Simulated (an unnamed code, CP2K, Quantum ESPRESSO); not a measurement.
# LaS (Fm-3m, 2 atoms in the cell) computed with different codes at matched settings

Self-consistent single point.

```
LaS
1.0
    0.00000     2.94160     2.94160
    2.94160     0.00000     2.94160
    2.94160     2.94160     0.00000
La S
1 1
Direct
  0.00000   0.00000   0.00000
  0.50000   0.50000   0.50000
```

Shared settings, as the unnamed code writes them: kpoints.mp_grid.grid = 7 7 7; scf.occupations.method = fermi_dirac; scf.occupations.width = 0.0073 Ry. Potentials and cutoffs stand in the table.

```tsv
code	model	pressure (GPa)	cutoff
unnamed code	LDA (PW92), PAW files made with PBE	-4.81	default
CP2K	LDA (Pade form), GPW, DZVP-MOLOPT-SR-GTH basis, GTH-PADE potentials (GTH_POTENTIALS)	-4.13	grid 500 Ry
Quantum ESPRESSO	LDA (PZ), GBRV 1.5 ultrasoft (LDA) pseudopotentials	-4.80	40 Ry
```

The two plane-wave codes nearly agree on the pressure, and CP2K's is less negative.

CP2K uses small atom-centred bases, whose incompleteness enters pressures, forces and empty levels differently from a plane-wave cutoff. The unnamed code's pressure is given at a fixed set of plane waves, as the other plane-wave codes print theirs. The same LDA comes in different parametrisations, which differ slightly.

The starting cell comes from a database of computed structures (which also holds hypothetical and non-ambient phases and stackings), without a prior relaxation at this level.

Left out of this page: Elk and FLEUR (not drawn, or without a comparable value).

Keys are those of the unnamed code.
